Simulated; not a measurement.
Start of a relaxation of (GaP)6/(InP)6 zinc blende (001) superlattice on GaP:

```yaml
crystal:
  lattice:
    - [3.89389, 0.00000, 0.00000]
    - [0.00000, 3.89389, 0.00000]
    - [0.00000, 0.00000, 35.32235]
  atoms:
    - { symbol: Ga, position: [0.00000, 0.00000, 0.00000] }
    - { symbol: P, position: [0.50000, 0.00000, 0.03896] }
    - { symbol: Ga, position: [0.50000, 0.50000, 0.07792] }
    - { symbol: P, position: [0.00000, 0.50000, 0.11689] }
    - { symbol: Ga, position: [0.00000, 0.00000, 0.15585] }
    - { symbol: P, position: [0.50000, 0.00000, 0.19481] }
    - { symbol: Ga, position: [0.50000, 0.50000, 0.23377] }
    - { symbol: P, position: [0.00000, 0.50000, 0.27273] }
    - { symbol: Ga, position: [0.00000, 0.00000, 0.31170] }
    - { symbol: P, position: [0.50000, 0.00000, 0.35066] }
    - { symbol: Ga, position: [0.50000, 0.50000, 0.38962] }
    - { symbol: P, position: [0.00000, 0.50000, 0.42858] }
    - { symbol: In, position: [0.00000, 0.00000, 0.47295] }
    - { symbol: P, position: [0.50000, 0.00000, 0.51732] }
    - { symbol: In, position: [0.50000, 0.50000, 0.56170] }
    - { symbol: P, position: [0.00000, 0.50000, 0.60607] }
    - { symbol: In, position: [0.00000, 0.00000, 0.65044] }
    - { symbol: P, position: [0.50000, 0.00000, 0.69481] }
    - { symbol: In, position: [0.50000, 0.50000, 0.73918] }
    - { symbol: P, position: [0.00000, 0.50000, 0.78355] }
    - { symbol: In, position: [0.00000, 0.00000, 0.82792] }
    - { symbol: P, position: [0.50000, 0.00000, 0.87230] }
    - { symbol: In, position: [0.50000, 0.50000, 0.91667] }
    - { symbol: P, position: [0.00000, 0.50000, 0.96104] }
```

Computed with PBE (plane waves to 420 eV, PAW). No spin–orbit coupling. Its k-point mesh 6×6×1, Fermi–Dirac width 0.01 eV.

Held fixed: cell quantities a, b, angles; free forces relaxed under 0.02 eV/Å.

**Question.** What does it relax into, and how much energy is released?

**Answer.** The energy falls by 0.073 eV, and the end has space group P-4m2, which the start had and the run cannot lower.

```yaml
crystal:
  lattice:
    - [3.89389, 0.00000, 0.00000]
    - [0.00000, 3.89389, 0.00000]
    - [0.00000, 0.00000, 35.74864]
  atoms:
    - { symbol: Ga, position: [0.00000, 0.00000, 0.00238] }
    - { symbol: P, position: [0.50000, 0.00000, 0.04091] }
    - { symbol: Ga, position: [0.50000, 0.50000, 0.07939] }
    - { symbol: P, position: [0.00000, 0.50000, 0.11787] }
    - { symbol: Ga, position: [0.00000, 0.00000, 0.15634] }
    - { symbol: P, position: [0.50000, 0.00000, 0.19481] }
    - { symbol: Ga, position: [0.50000, 0.50000, 0.23328] }
    - { symbol: P, position: [0.00000, 0.50000, 0.27175] }
    - { symbol: Ga, position: [0.00000, 0.00000, 0.31023] }
    - { symbol: P, position: [0.50000, 0.00000, 0.34871] }
    - { symbol: Ga, position: [0.50000, 0.50000, 0.38723] }
    - { symbol: P, position: [0.00000, 0.50000, 0.42534] }
    - { symbol: In, position: [0.00000, 0.00000, 0.47057] }
    - { symbol: P, position: [0.50000, 0.00000, 0.51537] }
    - { symbol: In, position: [0.50000, 0.50000, 0.56022] }
    - { symbol: P, position: [0.00000, 0.50000, 0.60508] }
    - { symbol: In, position: [0.00000, 0.00000, 0.64995] }
    - { symbol: P, position: [0.50000, 0.00000, 0.69481] }
    - { symbol: In, position: [0.50000, 0.50000, 0.73967] }
    - { symbol: P, position: [0.00000, 0.50000, 0.78454] }
    - { symbol: In, position: [0.00000, 0.00000, 0.82940] }
    - { symbol: P, position: [0.50000, 0.00000, 0.87425] }
    - { symbol: In, position: [0.50000, 0.50000, 0.91905] }
    - { symbol: P, position: [0.00000, 0.50000, 0.96428] }
```
